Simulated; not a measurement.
**A computed series for GaN: thickness series**

Take GaN in the zinc blende structure (space group F-43m, No. 216; a = 4.5485 Å) as the base. Axes: x, y, z lie along the cube axes.

Free-standing slabs (2 atom(s) a layer) normal to [110] with 15 Å of vacuum; in-plane cell held at bulk.

All numbers come from PBE/PAW, without spin-orbit coupling.

Notes on the quantities. excess energy per area of both faces: slab less bulk energy over the cell's area: twice a surface energy.

```csv
change,excess energy per area of both faces,smallest direct gap,thickness between the outermost nuclei,gap character,shortest interatomic distance
base,–,1.54 eV,–,–,1.970 Å
1 layer,–,1.95 eV,–,"indirect, U → Γ",1.723 Å
2 layers,2.59 J/m²,2.47 eV,1.58 Å,"indirect, k = (0.100, 0.429, 0) in the run's primitive reciprocal basis → Γ",1.850 Å
3 layers,3.54 J/m²,1.69 eV,3.31 Å,"indirect, U → Γ",1.863 Å
4 layers,3.35 J/m²,1.71 eV,4.89 Å,"indirect, Γ–Z (60 % along) → Γ",1.864 Å
5 layers,3.41 J/m²,1.52 eV,6.50 Å,"indirect, Γ–Z (40 % along) → Γ",1.862 Å
6 layers,3.40 J/m²,1.53 eV,8.10 Å,"indirect, Γ–Z (40 % along) → Γ",1.863 Å
7 layers,3.40 J/m²,1.44 eV,9.71 Å,"indirect, k = (0, 0.143, 0) in the run's primitive reciprocal basis → Γ",1.862 Å
```

The excess energy carries the mismatch between the slab's and the bulk's meshes. Stability against distortions was not tested. This is not the structure that GaN has at room temperature and ambient pressure. k-point labels follow each cell's own Brillouin zone.
